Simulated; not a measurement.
# O on the 1x1 (111) surface of rock-salt TiN (cut with top plane Ti), one in a 1x1 cell, started at the site 'top Ti'

Host crystal: rock-salt TiN, a metal or without a clear band gap (PBE).

Level of theory: PBE (plane waves to 420 eV, PAW).

Set-up: 8 atoms, 7.2 Å thick at the start under the adsorbate (thin: gaps and levels are the slab's own); mesh 10x10x1; 0.1 eV smearing; dipole correction on; 3 atoms held, the rest relaxed; start symmetry kept, larger cells not searched; spin-polarised, no spin-orbit, no U, no dispersion correction. At the end it is bonded to Ti. In PBE this state lies 2.50 eV over the lowest of the starts that converged ('hollow Ti-Ti-Ti over Ti at depth 2.3 Å').

```
Item                                                                                                                     Result
--------------------------------------------------------------------------------------  ---------------------------------------
adsorption energy against ½ O2(g)                                                                                      -2.57 eV
work function of the top face                                                                                           8.74 eV
change of the work function                                                                                             4.10 eV
change of the step from the bottom to the top vacuum level, against the clean slab                                      4.22 eV
energy released by relaxation                                                                                           2.73 eV
height of the binding atom over the mean of the host atoms within 0.3 Å of the top one                               3.060 bohr
magnetic moment of the cell                                                                                             0.60 μB
nearest host atoms of the binding atom                                                                Ti at 1.62 Å, N at 3.28 Å
largest move of a host atom                                                                                              0.04 Å
cost                                                                                              very roughly 2.9 core-minutes
```

A negative adsorption energy means that the adsorbate is more stable on the surface than in its reference.
